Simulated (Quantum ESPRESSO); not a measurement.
Input and output of a self-consistent single point for ScAg2 (I4/mmm, 3 atoms in the cell) (Quantum ESPRESSO)

Method of the run: LDA (PZ), GBRV 1.5 ultrasoft (LDA) pseudopotentials (plane waves; Quantum ESPRESSO).

Input:

```fortran
&control
    calculation = 'scf'
    prefix = 'scag2'
    outdir = './tmp/'
    pseudo_dir = './'
    tprnfor = .true.
    tstress = .true.
/
&system
    ibrav = 0
    nat = 3
    ntyp = 2
    ecutwfc = 50
    ecutrho = 400
    occupations = 'smearing'
    smearing = 'fermi-dirac'
    degauss = 0.0073499
/
&electrons
    conv_thr = 1.0e-11
    mixing_beta = 0.4
/
ATOMIC_SPECIES
Sc    44.9559  sc_lda_v1.uspp.F.UPF
Ag   107.8682  ag_lda_v1.4.uspp.F.UPF
ATOMIC_POSITIONS crystal
Sc    0.00000000    0.00000000    0.00000000
Ag    0.66664000    0.66664000    0.00000000
Ag    0.33336000    0.33336000    0.00000000
K_POINTS automatic
6 6 6  0 0 0
CELL_PARAMETERS bohr
  -3.35319996     3.35319996     8.45954797
   3.35319996    -3.35319996     8.45954797
   3.35319996     3.35319996    -8.45954797
```

The program printed (abridged):

```
     Message from routine setup:
     using ibrav=0 with symmetry is DISCOURAGED, use correct ibrav instead
     G-vector sticks info
     --------------------
     sticks:   dense  smooth     PW     G-vecs:    dense   smooth      PW
     Sum        2547    1271    451                51353    18107    3863

     bravais-lattice index     =            0
     lattice parameter (alat)  =       9.6980  a.u.
     unit-cell volume          =     380.4749 (a.u.)^3
     number of atoms/cell      =            3
     number of atomic types    =            2
     number of electrons       =        49.00
     number of Kohn-Sham states=           30
     kinetic-energy cutoff     =      50.0000  Ry
     charge density cutoff     =     400.0000  Ry
     scf convergence threshold =      1.0E-11
     mixing beta               =       0.4000
     number of iterations used =            8  plain     mixing
     Exchange-correlation=  SLA  PZ   NOGX NOGC
                           (   1   1   0   0   0   0   0)

     crystal axes: (cart. coord. in units of alat)
               a(1) = (  -0.345761   0.345761   0.872295 )
               a(2) = (   0.345761  -0.345761   0.872295 )
               a(3) = (   0.345761   0.345761  -0.872295 )

     reciprocal axes: (cart. coord. in units 2 pi/alat)
               b(1) = (  0.000000  1.446086  0.573200 )
               b(2) = (  1.446086  0.000000  0.573200 )
               b(3) = (  1.446086  1.446086  0.000000 )

     ./sc_lda_v1.uspp.F.UPF
     Pseudo is Ultrasoft + core correction, Zval = 11.0
     Using radial grid of  849 points,  6 beta functions with:
     Q(r) pseudized with  6 coefficients,  rinner =    1.200   1.200   1.200
                                                       1.200   1.200

     ./ag_lda_v1.4.uspp.F.UPF
     Pseudo is Ultrasoft + core correction, Zval = 19.0
     Using radial grid of  887 points,  6 beta functions with:
     Q(r) pseudized with  6 coefficients,  rinner =    1.300   1.300   1.300
                                                       1.300   1.300

     atomic species   valence    mass     pseudopotential
     Sc               11.00    44.95590     Sc( 1.00)
     Ag               19.00   107.86820     Ag( 1.00)

     16 Sym. Ops., with inversion, found

   Cartesian axes

     site n.     atom                  positions (alat units)
         1        Sc     tau(   1) = (   0.0000000   0.0000000   0.0000000  )
         2        Ag     tau(   2) = (   0.0000000   0.0000000   1.1630137  )
         3        Ag     tau(   3) = (   0.0000000   0.0000000   0.5815767  )

     number of k points=    30  Fermi-Dirac smearing, width (Ry)=  0.0073
                       cart. coord. in units 2pi/alat
        k(    1) = (   0.0000000   0.0000000   0.0000000), wk =   0.0092593
        k(    2) = (   0.2410144   0.2410144   0.0000000), wk =   0.0370370
        k(    3) = (   0.4820288   0.4820288   0.0000000), wk =   0.0370370
   [... 27 lines left out ...]

     Dense  grid:    51353 G-vectors     FFT dimensions: (  64,  64,  64)

     Smooth grid:    18107 G-vectors     FFT dimensions: (  45,  45,  45)

     Initial potential from superposition of free atoms

     starting charge      47.9979, renormalised to      49.0000

     Self-consistent Calculation

     iteration #  1     ecut=    50.00 Ry     beta= 0.40
     Davidson diagonalization with overlap
     ethr =  1.00E-02,  avg # of iterations =  2.0

     total energy              =    -684.05583733 Ry
     estimated scf accuracy    <       4.48719745 Ry

     iteration #  2     ecut=    50.00 Ry     beta= 0.40
     Davidson diagonalization with overlap
     ethr =  9.16E-03,  avg # of iterations =  2.3

     total energy              =    -685.66157702 Ry
     estimated scf accuracy    <       1.85356751 Ry

     iteration #  3     ecut=    50.00 Ry     beta= 0.40
     Davidson diagonalization with overlap
     ethr =  3.78E-03,  avg # of iterations =  2.1

     total energy              =    -685.72641026 Ry
     estimated scf accuracy    <       0.18531236 Ry

   [... 7 blocks of this kind left out ...]

     iteration # 11     ecut=    50.00 Ry     beta= 0.40
     Davidson diagonalization with overlap
     ethr =  4.84E-11,  avg # of iterations =  3.4

     total energy              =    -685.80394807 Ry
     estimated scf accuracy    <          4.7E-09 Ry

     iteration # 12     ecut=    50.00 Ry     beta= 0.40
     Davidson diagonalization with overlap
     ethr =  9.62E-12,  avg # of iterations =  2.7

     End of self-consistent calculation

          k = 0.0000 0.0000 0.0000 (  2299 PWs)   bands (ev):

   -77.7391 -77.7275 -41.3057 -41.2747 -41.2747 -41.2469 -41.2298 -41.2298
   -34.9388 -13.8436 -13.7876 -13.7876   7.3166   8.8132   9.1839   9.3254
     9.5254   9.7499   9.7499   9.7842   9.9465   9.9465  10.6351  13.6774
    15.1810  15.7990  15.7990  17.0098  17.1614  19.9610

          k = 0.2410 0.2410 0.0000 (  2259 PWs)   bands (ev):

   -77.7378 -77.7286 -41.3056 -41.2777 -41.2733 -41.2409 -41.2397 -41.2296
   -34.9350 -13.8385 -13.8113 -13.8095   8.0159   8.9899   9.0538   9.2621
     9.5330   9.5444   9.6538   9.7625   9.9507  10.2715  10.6445  14.1198
    15.4085  15.4100  15.4605  16.6059  18.3908  20.0972

   [... 28 blocks of this kind left out ...]

     the Fermi energy is    14.4655 ev

!    total energy              =    -685.80394807 Ry
     estimated scf accuracy    <          8.2E-12 Ry
     smearing contrib. (-TS)   =      -0.00343771 Ry
     internal energy E=F+TS    =    -685.80051036 Ry

     The total energy is F=E-TS. E is the sum of the following terms:
     one-electron contribution =    -324.08411973 Ry
     hartree contribution      =     180.54319017 Ry
     xc contribution           =     -70.27164950 Ry
     ewald contribution        =    -471.98793130 Ry

     convergence has been achieved in  12 iterations

     Forces acting on atoms (cartesian axes, Ry/au):

     atom    1 type  1   force =    -0.00000000   -0.00000000    0.00000000
     atom    2 type  2   force =    -0.00000000    0.00000000    0.00016360
     atom    3 type  2   force =    -0.00000000    0.00000000   -0.00016360

     Total force =     0.000231     Total SCF correction =     0.000014

          total   stress  (Ry/bohr**3)                   (kbar)     P=      -76.33
  -0.00047933  -0.00000000   0.00000000          -70.51       -0.00        0.00
  -0.00000000  -0.00047933   0.00000000           -0.00      -70.51        0.00
  -0.00000000   0.00000000  -0.00059790           -0.00        0.00      -87.95

   JOB DONE.
```

The run converged in 12 iterations.

The starting cell comes from a database of computed structures (which also holds hypothetical and non-ambient phases and stackings), without a prior relaxation at this level. Its lattice was rescaled by up to half a per cent. With a pressure of about -8 GPa the cell is away from its equilibrium volume at this level.

Cost on one core of a shared machine: roughly 60 s.
